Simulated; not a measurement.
InP, response to strain

Start from InP in the zinc blende structure (space group F-43m, No. 216; a = 5.9598 Å). Axes: x, y, z lie along the cube axes.

Strains are applied to the cell and any free atomic positions relax; under biaxial strain the out-of-plane vector relaxes too.

Computed with plane-wave PAW DFT at the PBE level (unnamed code 420 eV), no SOC, earlier PAW set.

Notes on the quantities. energy relative to the base: free energy F; pressure: mean of the normal stresses, compression positive.

| case | band gap | energy relative to the base | pressure | shortest interatomic distance |
|---|---|---|---|---|
| base | 0.44 eV | 0 meV/atom | 0.00 GPa | 2.581 Å |
| biaxial strain −0.72 %, plane normal [001], relaxed out of plane | 0.45 eV | +0.7 meV/atom | 0.41 GPa | 2.575 Å |
| biaxial strain −4.16 %, plane normal [111], relaxed out of plane | 0.47 eV | +40 meV/atom | 4.05 GPa | 2.523 Å |
| isotropic strain −2.14 % | 0.79 eV | +22 meV/atom | 4.49 GPa | 2.525 Å |
| isotropic strain −1.36 % | 0.66 eV | +8.6 meV/atom | 2.69 GPa | 2.546 Å |
| isotropic strain −1.21 % | 0.64 eV | +6.8 meV/atom | 2.36 GPa | 2.549 Å |
| uniaxial strain ε_xx = −1.09 % | 0.47 eV | +0.9 meV/atom | 0.66 GPa | 2.571 Å |
| uniaxial strain ε_yy = +3.36 % | 0.20 eV | ___ | -1.83 GPa | 2.610 Å |
| uniaxial strain ε_zz = −1.40 % | 0.47 eV | +1.4 meV/atom | 0.86 GPa | 2.569 Å |
| tensor shear ε_xy = +1.22 % | ___ | +2.0 meV/atom | 0.01 GPa | ___ |

Q: What belongs in the blanks?

A: 
- uniaxial strain ε_yy = +3.36 %, energy relative to the base: +7.9 meV/atom
- tensor shear ε_xy = +1.22 %, band gap: 0.36 eV
- tensor shear ε_xy = +1.22 %, shortest interatomic distance: 2.573 Å

No phonon test of stability was made. The zero or small gap of InP under uniaxial strain ε_yy = +3.36 % can change with the level of theory.
